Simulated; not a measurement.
System: Ti vacancy in TiAl3 (I4/mmm) (neutral cell). The step: Al moves across to the other sublattice, leaving an antisite beside a new vacancy; the atom moves 2.91 Å along (0.00, -0.50, -0.25) of the unit cell; from a vacant Ti site with 12 nearest neighbours to a vacant Al site with 12 nearest neighbours, Al on the Ti site 2.89 Å away; the moving atom starts with neighbours 2 Al at 2.70, 2 Al at 2.78, 3 Al at 2.84, Al at 2.89; 2 Ti at 2.86, Ti at 2.88 Å and ends with 2 Al at 2.74, 2 Al at 2.77, 2 Al at 2.90, 2 Al at 2.92, 3 Al at 2.94 Å. DFT values are from the program (plane-wave PAW, 420 eV unless said) in a cell of 72 host sites, spin-restricted, static, with no finite-size correction. Forms of the defect that were not tried may lie lower. For the PBE band: the saddle point's order was not checked, and it lies on a symmetry element of the cell, where a band can be held.

```tsv
Level	Forward barrier (eV)	Cost of the band or of the saddle's single point
CHGNet universal potential (has no charge state), its own band	0.70	-
PBE, a 2×2×2 k-point mesh shifted by half a step, band relaxed	2.17	around 40 core-minutes (rough)
PBE, a 3×3×4 k-point mesh shifted by half a step, same geometries	2.14	roughly 9 core-minutes
r2SCAN at 500 eV, a 2×2×2 k-point mesh shifted by half a step, same geometries	2.41	around 5 core-minutes (rough)
```

The program is a code for electronic structure.
